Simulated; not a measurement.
# TiC: response to strain

Consider TiC in the rock salt structure (space group Fm-3m, No. 225; a = 4.333 Å; relaxed with 0.1 eV smearing). Axes: x, y, z lie along the cube axes.

Strains are applied to the cell and any free atomic positions relax; under biaxial strain the out-of-plane vector relaxes too.

Calculations: Kohn–Sham DFT with the PBE functional, run with PAW and 420 eV plane waves, no spin-orbit coupling.

Candidates:
(a) biaxial strain +1.00 %, plane normal [001], relaxed out of plane
(b) biaxial strain +1.50 %, plane normal [001], relaxed out of plane
(c) biaxial strain +0.50 %, plane normal [001], relaxed out of plane

Q: Order them by out-of-plane strain, lowest first.

A: (b) biaxial strain +1.50 %, plane normal [001], relaxed out of plane (-0.69 %), (a) biaxial strain +1.00 %, plane normal [001], relaxed out of plane (-0.46 %), (c) biaxial strain +0.50 %, plane normal [001], relaxed out of plane (-0.23 %)

No phonon test of stability was made. The final runs are not spin-polarised.
